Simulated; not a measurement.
```yaml
crystal:
  lattice:
    - [3.93647, 0.00000, 0.00000]
    - [0.00000, 3.93647, 0.00000]
    - [0.00000, 0.00000, 23.89395]
  atoms:
    - { symbol: Sr, position: [0.00000, 0.00000, 0.00000] }
    - { symbol: O, position: [0.50000, 0.50000, 0.00000] }
    - { symbol: Ti, position: [0.50000, 0.50000, 0.08229] }
    - { symbol: O, position: [0.50000, 0.00000, 0.08112] }
    - { symbol: O, position: [0.00000, 0.50000, 0.08112] }
    - { symbol: Pb, position: [0.00000, 0.00000, 0.16587] }
    - { symbol: O, position: [0.50000, 0.50000, 0.16593] }
    - { symbol: Ti, position: [0.50000, 0.50000, 0.24941] }
    - { symbol: O, position: [0.50000, 0.00000, 0.24939] }
    - { symbol: O, position: [0.00000, 0.50000, 0.24939] }
    - { symbol: Pb, position: [0.00000, 0.00000, 0.33296] }
    - { symbol: O, position: [0.50000, 0.50000, 0.33296] }
    - { symbol: Ti, position: [0.50000, 0.50000, 0.41647] }
    - { symbol: O, position: [0.50000, 0.00000, 0.41647] }
    - { symbol: O, position: [0.00000, 0.50000, 0.41647] }
    - { symbol: Pb, position: [0.00000, 0.00000, 0.50000] }
    - { symbol: O, position: [0.50000, 0.50000, 0.50000] }
    - { symbol: Ti, position: [0.50000, 0.50000, 0.58353] }
    - { symbol: O, position: [0.50000, 0.00000, 0.58353] }
    - { symbol: O, position: [0.00000, 0.50000, 0.58353] }
    - { symbol: Pb, position: [0.00000, 0.00000, 0.66704] }
    - { symbol: O, position: [0.50000, 0.50000, 0.66704] }
    - { symbol: Ti, position: [0.50000, 0.50000, 0.75059] }
    - { symbol: O, position: [0.50000, 0.00000, 0.75061] }
    - { symbol: O, position: [0.00000, 0.50000, 0.75061] }
    - { symbol: Pb, position: [0.00000, 0.00000, 0.83413] }
    - { symbol: O, position: [0.50000, 0.50000, 0.83407] }
    - { symbol: Ti, position: [0.50000, 0.50000, 0.91771] }
    - { symbol: O, position: [0.50000, 0.00000, 0.91888] }
    - { symbol: O, position: [0.00000, 0.50000, 0.91888] }
```

All values below come from PBE (plane waves to 420 eV, PAW). Scalar-relativistic, without spin–orbit coupling; the runs are not spin-polarised; with elements this heavy it can move edges by tenths of an eV. Its k-point mesh 6×6×1, Fermi–Dirac width 0.01 eV.

Q: This cell holds two materials in layers. Name them, and give its gap.

A: A (001) superlattice of 1 unit cells of SrTiO3 and 5 of PbTiO3 (both in the cubic perovskite type), in-plane lattice that of SrTiO3; the cell holds Sr1O18Ti6Pb5 (PbTiO3 held in this type, which need not be the stable form; untilted and non-polar, as the cell's symmetry holds it, where a distortion can lie lower).
- strain of bulk PbTiO3 held on this lattice, in plane and along the normal: -0.76 %, then +0.65 %
- PBE gap of the superlattice over the mesh and listed points off it: 1.69 eV
